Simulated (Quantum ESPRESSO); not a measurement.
**Sensitivity of a calculation on TlF (Pbcm, 8 atoms in the cell) to its settings**

```
TlF
1.0
    6.09556     0.00000     0.00000
    0.00000     5.48860     0.00000
    0.00000     0.00000     5.18300
Tl F
4 4
Direct
  0.25500   0.00960   0.25000
  0.74500   0.99040   0.75000
  0.25500   0.49040   0.75000
  0.74500   0.50960   0.25000
  0.85930   0.06280   0.25000
  0.14070   0.93720   0.75000
  0.85930   0.43720   0.75000
  0.14070   0.56280   0.25000
```

Base run A: PBEsol, GBRV 1.5 ultrasoft (PBESOL) pseudopotentials run with Quantum ESPRESSO, self-consistent single point.

Its settings: ecutwfc = 40 Ry; ecutrho = 200 Ry; occupations = smearing; smearing = methfessel-paxton; degauss = 0.0073499 Ry; potentials = {Tl: tl_pbesol_v1.2.uspp.F.UPF, F: f_pbesol_v1.4.uspp.F.UPF}; K_POINTS = automatic 3 3 4 0 0 0; conv_thr = 1e-11 Ry; mixing_beta = 0.3.

The starting cell comes from a database of published, mostly measured structures (it also holds non-ambient and calculated ones), without a prior relaxation at this level. Spin-orbit coupling is off.

ΔF is the free energy per atom less that of run A. A dash stands where there is no value to compare (another energy zero or no entropy term, no result, no spin, no clean gap, or a mesh too coarse for one). Absolute energies have different zeros for different potentials, functionals, Hubbard and dispersion terms and are not compared across them.

Runs:
- B: ecutrho: 200 Ry → 80 Ry
- C: nbnd: default → 56
- D: conv_thr: 1e-11 Ry → 7.3e-08 Ry
- E: K_POINTS: automatic 3 3 4 0 0 0 → automatic 3 3 3 1 1 1
- F: vdw_corr: default → grimme-d3; dftd3_version: default → 4; dftd3_threebody: default → true [PBEsol-D3(BJ) with three-body term]
- G: tqr: default → true
- H: diagonalization: default → rmm-paro
- I: mixing_beta: 0.3 → 0.2; mixing_mode: default → TF

```tsv
run	ΔF (meV/atom)	pressure (GPa)	largest force (eV/Å)	gap on the mesh (eV)	k-points
A	0.00	-2.14	0.081	3.241	12
B	-54.1	1.20	0.109	3.289	12
C	0.00	-2.14	0.081	3.241	12
D	0.00	-2.11	0.078	3.241	12
E	-0.54	-2.16	0.079	3.113	8
F	–	-3.33	0.079	3.241	12
G	-0.53	-2.41	0.074	3.241	12
H	0.00	-2.14	0.081	3.241	12
I	0.00	-2.14	0.081	3.241	12
```

Run B against A: The free energy goes down by 54.1 meV/atom, the pressure goes from -2.14 to 1.20 GPa, the largest force goes from 0.081 to 0.109 eV/Å and the gap on the mesh goes from 3.241 to 3.289 eV.

Run E against A: The free energy hardly moves (within 1 meV/atom), the pressure moves little (-2.14 to -2.16 GPa), the largest force moves little (0.081 to 0.079 eV/Å) and the gap on the mesh goes from 3.241 to 3.113 eV.

Run G against A: The free energy is nearly the same (within 1 meV/atom), the pressure goes from -2.14 to -2.41 GPa, the largest force goes from 0.081 to 0.074 eV/Å and the gap on the mesh stays at 3.241 eV.
